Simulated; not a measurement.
Cell of fcc Rh (1 1 1) on tetragonal PbTiO3 (1 1 0) (film strained to the substrate, started from cuts of the bulks and a machine-learned relaxation; slabs Pb4Ti4O14 and Rh20, which can lie off the formulas), relaxed at this level with a, b, gamma of the cell held:

```xyz
42
Lattice="5.4284 -0.0001 0.1029 -0.0002 4.7809 0.0125 0.9029 0.8580 23.3222" Properties=species:S:1:pos:R:3 pbc="T T T"
Pb     1.2727     4.3326     2.1800
Ti     3.9824     2.2463     2.4393
O      3.9852     0.5033     2.5231
O      5.3330     2.7163     1.1003
O      2.6792     2.7075     1.0532
Pb     3.9333     4.4386     5.0308
Ti     1.2179     2.2890     5.0262
O      1.2198     0.5520     4.9335
O      2.5860     2.8732     3.6823
O      5.3347     2.8752     3.7311
Pb     1.1654     4.4329     7.7574
Ti     3.8801     2.2841     7.7528
O      3.8786     0.5470     7.8399
O      5.2628     2.7661     6.4413
O      2.5483     2.7692     6.3916
Pb     3.8223     4.3187    10.6059
Ti     1.1130     2.2313    10.3376
O      1.1177     0.4889    10.2468
O      2.5135     2.8637     9.1020
O      5.1933     2.8655     9.1508
O      5.1830     2.6870    11.7784
O      2.4112     2.6925    11.7287
Rh     1.0421     5.1360    13.6802
Rh     3.7568     5.1419    13.7460
Rh     5.1223     2.7501    13.7026
Rh     2.3937     2.7479    13.6543
Rh     1.0021     3.5613    15.7895
Rh     3.7164     3.5628    15.8604
Rh     5.0763     1.1813    15.8872
Rh     2.3556     1.1782    15.8409
Rh     0.9565     1.9813    17.9858
Rh     3.6765     1.9789    18.0321
Rh     5.0300     4.3623    18.1156
Rh     2.3155     4.3691    18.0597
Rh     0.9143     5.1512    20.2056
Rh     3.6343     5.1528    20.2584
Rh     4.9892     2.7668    20.2987
Rh     2.2733     2.7807    20.2436
Rh     0.8768     3.5838    22.3953
Rh     3.5879     3.5849    22.4482
Rh     4.9475     1.1925    22.4149
Rh     2.2344     1.1997    22.3467
```

All values below come from PBE (plane waves to 420 eV, PAW). Scalar-relativistic, without spin–orbit coupling; the runs are not spin-polarised. Its k-point mesh 5×6×1, Fermi–Dirac width 0.05 eV.

Problem. Give the plane-averaged electrostatic potential energy of an electron along the normal (the smooth PAW potential), about its mean over the cell.

Solution. 
```
z (Å) | V (eV)
    0.000 | ############################ 7.72
    0.146 | ############################## 9.38
    0.437 | ############################## 9.79
    0.582 | ############################# 8.83
    0.728 | ############################ 7.81
    1.019 | ########################## 6.35
    1.165 | ########################## 5.98
    1.311 | ######################### 5.56
    1.602 | ######################## 4.41
    1.747 | ####################### 3.41
    1.893 | ##################### 1.85
    2.184 | ################### -0.50
    2.330 | ################## -0.95
    2.475 | ################## -0.69
    2.767 | ###################### 2.12
    2.912 | ######################## 4.29
    3.058 | ########################## 5.89
    3.349 | ########################## 6.37
    3.495 | ########################## 6.05
    3.640 | ########################## 5.90
    3.932 | ########################## 6.24
    4.077 | ########################## 6.03
    4.223 | ######################### 5.28
    4.514 | ##################### 1.65
    4.660 | ################### 0.11
    4.805 | ################## -0.87
    5.097 | ################## -0.81
    5.242 | ################### 0.20
    5.388 | ##################### 1.74
    5.679 | ######################### 5.48
    5.825 | ########################## 6.31
    5.970 | ########################## 6.55
    6.261 | ########################## 5.99
    6.407 | ########################## 5.99
    6.553 | ########################## 6.28
    6.844 | ########################## 6.29
    6.990 | ######################### 5.46
    7.135 | ####################### 3.75
    7.426 | ################### 0.21
    7.572 | ################## -0.80
    7.718 | ################## -1.17
    8.009 | ################### 0.11
    8.154 | ##################### 1.65
    8.300 | ####################### 3.66
    8.591 | ########################## 6.04
    8.737 | ########################## 6.24
    8.883 | ########################## 6.04
    9.174 | ########################## 6.04
    9.319 | ########################## 6.36
    9.465 | ########################## 6.48
    9.756 | ######################## 4.24
    9.902 | ##################### 2.08
   10.048 | #################### 0.32
   10.339 | ################## -0.95
   10.484 | ################### -0.50
   10.630 | #################### 0.48
   10.921 | ####################### 3.43
   11.067 | ######################## 4.42
   11.212 | ######################### 5.00
   11.504 | ########################## 5.99
   11.649 | ########################## 6.36
   11.941 | ############################ 7.82
   12.086 | ############################# 8.83
   12.232 | ############################## 9.78
   12.523 | ############################# 9.32
   12.669 | ############################ 7.61
   12.814 | ######################## 4.52
   13.105 | ############# -5.53
   13.251 | ####### -10.69
   13.397 | ### -14.70
   13.688 |  -17.10
   13.834 | ## -15.09
   13.979 | ####### -11.28
   14.270 | ################## -0.97
   14.416 | ####################### 3.46
   14.562 | ########################## 6.09
   14.853 | ########################## 5.91
   14.998 | ####################### 3.06
   15.144 | ################# -1.55
   15.435 | ###### -11.89
   15.581 | ## -15.54
   15.727 |  -17.32
   16.018 | ### -14.64
   16.163 | ######## -10.52
   16.309 | ############# -5.30
   16.600 | ######################## 4.25
   16.746 | ########################## 6.62
   16.891 | ########################### 7.21
   17.183 | ####################### 3.68
   17.328 | ################## -0.79
   17.474 | ############ -6.16
   17.765 | ## -15.12
   17.911 |  -17.17
   18.056 |  -17.12
   18.348 | ####### -11.01
   18.493 | ############# -5.89
   18.639 | ################### -0.54
   18.930 | ########################## 6.44
   19.076 | ########################### 7.21
   19.221 | ########################## 6.54
   19.513 | ################### -0.25
   19.658 | ############# -5.59
   19.804 | ####### -10.77
   20.095 |  -17.08
   20.241 |  -17.28
   20.386 | ## -15.39
   20.677 | ############ -6.64
   20.823 | ################## -1.27
   20.969 | ####################### 3.26
   21.260 | ########################### 6.83
   21.406 | ########################## 6.01
   21.551 | ####################### 3.29
   21.842 | ############ -6.51
   21.988 | ###### -11.48
   22.134 | ## -15.22
   22.425 |  -16.89
   22.570 | ### -14.54
   22.716 | ######## -10.46
   23.007 | ################### 0.12
   23.153 | ######################## 4.69
```
